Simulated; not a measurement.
# TiSi2 with two functionals, strain tensor (xx, yy, zz, yz, xz, xy) = (−0.51, +1.13, −0.09, +0.75, +2.19, −1.65) %

The reference is TiSi₂ (space group Fddd, No. 70; a = 4.8062 Å, b = 8.2647 Å, c = 8.5654 Å). Axes: x, y, z lie along a, b, c of the conventional cell.

(Cell as relaxed with PBE.)

Levels (PAW): PBE (420 eV, without spin-orbit coupling); r2SCAN (500 eV, no spin-orbit coupling).

Each level relaxes its own structure.

| base | PBE | r2SCAN |
|---|---|---|
| volume per atom | 14.18 Å³ | 13.96 Å³ |
| band gap | zero | zero |

Now apply this change: strain tensor (xx, yy, zz, yz, xz, xy) = (−0.51, +1.13, −0.09, +0.75, +2.19, −1.65) %, atoms relaxed at fixed cell.

```json
[
 {"quantity": "energy relative to the base (free energy F)", "PBE": "+17 meV/atom", "r2SCAN": "[?]"},
 {"quantity": "shortest interatomic distance", "PBE": "2.495 Å", "r2SCAN": "[?]"},
 {"quantity": "largest internal atomic displacement", "PBE": "0.043 Å", "r2SCAN": "[?]"}
]
```

What does r2SCAN give?


- energy relative to the base (free energy F), r2SCAN: +18 meV/atom
- shortest interatomic distance, r2SCAN: 2.480 Å
- largest internal atomic displacement, r2SCAN: 0.044 Å

PBE's energy relative to the base lies 1.2 meV/atom below r2SCAN's; PBE's shortest interatomic distance lies 0.015 Å above r2SCAN's (0.6 %). Neither level is exact; r2SCAN is the comparison here, not a measurement.

Without a gap, meshes like the base's 13×13×13 leave anisotropic stresses uncertain by several tenths of a GPa, and small strain energies with them. Whether these cells are dynamically stable was not tested. The final runs are not spin-polarised.
